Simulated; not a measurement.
Start from HfN in the rock salt structure (space group Fm-3m, No. 225; a = 4.548 Å; relaxed with 0.1 eV smearing). Axes: x, y, z lie along the cube axes.

Structures relaxed with the program, PBE, PAW, cutoff 420 eV, scalar-relativistic without spin-orbit coupling, earlier PAW set.

Base:

Simulated powder pattern, Cu Kα1, λ = 1.54056 Å (kinematic, ideal powder, no thermal factors, no anomalous dispersion; the 8 strongest lines at most, above 2 %, up to 2θ = 90°):

```json
[
 {"2θ (°)": "34.12", "I/Imax (%)": "100", "hkl": "(111)"},
 {"2θ (°)": "39.60", "I/Imax (%)": "68", "hkl": "(200)"},
 {"2θ (°)": "57.24", "I/Imax (%)": "46", "hkl": "(220)"},
 {"2θ (°)": "68.35", "I/Imax (%)": "44", "hkl": "(311)"},
 {"2θ (°)": "71.84", "I/Imax (%)": "16", "hkl": "(222)"},
 {"2θ (°)": "85.29", "I/Imax (%)": "7.7", "hkl": "(400)"}
]
```

Modification: compressive biaxial strain of 0.75 % in the plane normal to [001], as in epitaxy on a mismatched substrate; the out-of-plane cell vector and the atoms relax.

**Question.** How do the reflections move or split?

**Answer.** 
Simulated powder pattern, Cu Kα1, λ = 1.54056 Å (kinematic, ideal powder, no thermal factors, no anomalous dispersion; the 8 strongest lines at most, above 2 %, up to 2θ = 90°):

```tsv
2θ (°)	I/Imax (%)	hkl
34.26	100	(111)
39.48	23	(002)
39.91	45	(200)
57.39	31	(202)
57.71	15	(220)
68.27	15	(113)
68.86	29	(311)
72.18	16	(222)
```

The indices refer to the base's conventional cell; one index is shown for lines that coincide. The space group is now I4/mmm (No. 139).

No phonon test of stability was made. The final runs are not spin-polarised.
